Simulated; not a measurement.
Defect migration in LiTaO3 (R3c): O vacancy, charge state +2. Computed with PBE, PAW (plane waves to 420 eV).

Settings: 120 host sites, the relaxed PBE lattice, the Γ point alone, smearing 0.01 eV, spin-restricted, no image-charge correction. Energies are static. Spin-orbit coupling is left out. The charge state is imposed; whether it is stable for some Fermi level was not computed. Forms of the defect that were not tried may lie lower.

One image of a converged migration path:

```yaml
crystal:
  lattice:
    - [10.38265, 0.00000, 0.00000]
    - [-5.19132, 8.99164, 0.00000]
    - [0.00000, 0.00000, 13.92166]
  atoms:
    - { symbol: Li, position: [0.98398, 0.98692, 0.27710] }
    - { symbol: Li, position: [0.99862, 0.51315, 0.28345] }
    - { symbol: Li, position: [0.48407, 0.98717, 0.27886] }
    - { symbol: Li, position: [0.49345, 0.49780, 0.28238] }
    - { symbol: Li, position: [0.33424, 0.16212, 0.10578] }
    - { symbol: Li, position: [0.32710, 0.66401, 0.11576] }
    - { symbol: Li, position: [0.82990, 0.16878, 0.08802] }
    - { symbol: Li, position: [0.83312, 0.67142, 0.11461] }
    - { symbol: Ta, position: [0.33960, 0.16700, 0.33920] }
    - { symbol: Ta, position: [0.33845, 0.66894, 0.33320] }
    - { symbol: Ta, position: [0.80851, 0.17192, 0.31040] }
    - { symbol: Ta, position: [0.83360, 0.66840, 0.33393] }
    - { symbol: Ta, position: [0.14535, 0.33038, 0.17554] }
    - { symbol: Ta, position: [0.16188, 0.83243, 0.16555] }
    - { symbol: Ta, position: [0.65696, 0.34419, 0.15945] }
    - { symbol: Ta, position: [0.66255, 0.83041, 0.16415] }
    - { symbol: O, position: [0.19267, 0.69518, 0.23785] }
    - { symbol: O, position: [0.66500, 0.17885, 0.23638] }
    - { symbol: O, position: [0.68856, 0.68954, 0.23693] }
    - { symbol: O, position: [0.48098, 0.30495, 0.23181] }
    - { symbol: O, position: [0.49239, 0.80871, 0.23247] }
    - { symbol: O, position: [0.96857, 0.32735, 0.22033] }
    - { symbol: O, position: [0.98797, 0.80570, 0.23221] }
    - { symbol: O, position: [0.29895, 0.01361, 0.23516] }
    - { symbol: O, position: [0.30544, 0.50483, 0.23630] }
    - { symbol: O, position: [0.81049, 0.00842, 0.23482] }
    - { symbol: O, position: [0.80354, 0.50277, 0.23695] }
    - { symbol: O, position: [0.02452, 0.16881, 0.07429] }
    - { symbol: O, position: [0.02178, 0.67295, 0.06870] }
    - { symbol: O, position: [0.52176, 0.17097, 0.06737] }
    - { symbol: O, position: [0.52011, 0.66980, 0.06862] }
    - { symbol: O, position: [0.32002, 0.35043, 0.07778] }
    - { symbol: O, position: [0.32637, 0.85428, 0.07026] }
    - { symbol: O, position: [0.81762, 0.35414, 0.06606] }
    - { symbol: O, position: [0.82558, 0.85197, 0.06889] }
    - { symbol: O, position: [0.13925, 0.47473, 0.06953] }
    - { symbol: O, position: [0.14680, 0.97752, 0.06783] }
    - { symbol: O, position: [0.64044, 0.47865, 0.07072] }
    - { symbol: O, position: [0.64538, 0.97554, 0.06716] }
    - { symbol: Li, position: [0.33644, 0.16465, 0.61665] }
    - { symbol: Li, position: [0.33519, 0.66160, 0.61442] }
    - { symbol: Li, position: [0.83578, 0.16284, 0.61385] }
    - { symbol: Li, position: [0.82945, 0.65478, 0.62063] }
    - { symbol: Li, position: [0.18438, 0.34492, 0.42223] }
    - { symbol: Li, position: [0.17741, 0.82637, 0.44856] }
    - { symbol: Li, position: [0.67551, 0.33939, 0.45501] }
    - { symbol: Li, position: [0.67637, 0.84203, 0.44666] }
    - { symbol: Ta, position: [0.16688, 0.33087, 0.66530] }
    - { symbol: Ta, position: [0.17142, 0.82748, 0.67127] }
    - { symbol: Ta, position: [0.66783, 0.33118, 0.66787] }
    - { symbol: Ta, position: [0.66877, 0.83057, 0.66803] }
    - { symbol: Ta, position: [0.00399, 0.98091, 0.50782] }
    - { symbol: Ta, position: [0.00286, 0.49679, 0.50070] }
    - { symbol: Ta, position: [0.50529, 0.99783, 0.50226] }
    - { symbol: Ta, position: [0.50326, 0.50087, 0.50227] }
    - { symbol: O, position: [0.02455, 0.35013, 0.56861] }
    - { symbol: O, position: [0.01983, 0.83784, 0.57375] }
    - { symbol: O, position: [0.52699, 0.35260, 0.56856] }
    - { symbol: O, position: [0.52865, 0.85107, 0.56782] }
    - { symbol: O, position: [0.33075, 0.47448, 0.56862] }
    - { symbol: O, position: [0.33148, 0.97153, 0.56786] }
    - { symbol: O, position: [0.82916, 0.47158, 0.56603] }
    - { symbol: O, position: [0.83330, 0.97479, 0.56500] }
    - { symbol: O, position: [0.14242, 0.16769, 0.56381] }
    - { symbol: O, position: [0.14948, 0.67038, 0.56871] }
    - { symbol: O, position: [0.64969, 0.17096, 0.56952] }
    - { symbol: O, position: [0.65130, 0.67174, 0.56975] }
    - { symbol: O, position: [0.36638, 0.34401, 0.40014] }
    - { symbol: O, position: [0.36836, 0.84702, 0.39836] }
    - { symbol: O, position: [0.87210, 0.33457, 0.39928] }
    - { symbol: O, position: [0.86827, 0.85374, 0.39772] }
    - { symbol: O, position: [0.16383, 0.02313, 0.40678] }
    - { symbol: O, position: [0.16709, 0.52559, 0.40296] }
    - { symbol: O, position: [0.67496, 0.02958, 0.40212] }
    - { symbol: O, position: [0.66601, 0.52471, 0.40392] }
    - { symbol: O, position: [0.48486, 0.14732, 0.40362] }
    - { symbol: O, position: [0.48298, 0.64404, 0.40184] }
    - { symbol: O, position: [0.11963, 0.20187, 0.28046] }
    - { symbol: O, position: [0.97904, 0.64145, 0.40066] }
    - { symbol: Li, position: [0.15690, 0.32931, 0.95427] }
    - { symbol: Li, position: [0.16435, 0.83240, 0.94634] }
    - { symbol: Li, position: [0.66497, 0.33021, 0.94262] }
    - { symbol: Li, position: [0.66390, 0.82979, 0.94704] }
    - { symbol: Li, position: [0.00185, 0.99914, 0.78246] }
    - { symbol: Li, position: [0.99956, 0.49889, 0.78190] }
    - { symbol: Li, position: [0.50438, 0.00155, 0.78306] }
    - { symbol: Li, position: [0.50154, 0.49693, 0.78093] }
    - { symbol: Ta, position: [0.99804, 0.99817, 0.00005] }
    - { symbol: Ta, position: [0.99554, 0.50031, 0.99984] }
    - { symbol: Ta, position: [0.49643, 0.99764, 0.99922] }
    - { symbol: Ta, position: [0.48164, 0.49216, 0.00138] }
    - { symbol: Ta, position: [0.33051, 0.16455, 0.83358] }
    - { symbol: Ta, position: [0.33152, 0.66373, 0.83404] }
    - { symbol: Ta, position: [0.83341, 0.16563, 0.83269] }
    - { symbol: Ta, position: [0.82866, 0.66542, 0.83579] }
    - { symbol: O, position: [0.35595, 0.01699, 0.90109] }
    - { symbol: O, position: [0.35103, 0.51264, 0.90408] }
    - { symbol: O, position: [0.85756, 0.02035, 0.90395] }
    - { symbol: O, position: [0.85539, 0.51821, 0.90117] }
    - { symbol: O, position: [0.15950, 0.14031, 0.90204] }
    - { symbol: O, position: [0.16012, 0.63910, 0.90169] }
    - { symbol: O, position: [0.65935, 0.13761, 0.90044] }
    - { symbol: O, position: [0.65745, 0.63688, 0.90302] }
    - { symbol: O, position: [0.47481, 0.33461, 0.90563] }
    - { symbol: O, position: [0.47691, 0.83308, 0.90389] }
    - { symbol: O, position: [0.97598, 0.33507, 0.90499] }
    - { symbol: O, position: [0.97806, 0.83708, 0.90366] }
    - { symbol: O, position: [0.19324, 0.00223, 0.73406] }
    - { symbol: O, position: [0.19398, 0.50332, 0.73420] }
    - { symbol: O, position: [0.69406, 0.00411, 0.73385] }
    - { symbol: O, position: [0.69524, 0.50633, 0.73368] }
    - { symbol: O, position: [0.49726, 0.18756, 0.73691] }
    - { symbol: O, position: [0.49901, 0.68560, 0.73738] }
    - { symbol: O, position: [0.99651, 0.18590, 0.73543] }
    - { symbol: O, position: [0.00057, 0.68592, 0.73863] }
    - { symbol: O, position: [0.31312, 0.30401, 0.73332] }
    - { symbol: O, position: [0.32060, 0.80798, 0.73693] }
    - { symbol: O, position: [0.81554, 0.30909, 0.73615] }
    - { symbol: O, position: [0.81739, 0.80915, 0.73590] }
```
Cell charge +2.

Problem. Which atoms (counted from 1) feel the largest forces?

Solution. 
```
atom  element     Fx     Fy  Fz (eV/Å)
----  -------  -----  -----  ---------
78          O   0.92  -0.06      -0.35
22          O   0.23  -0.21       0.18
11         Ta  -0.31  -0.04       0.00
```
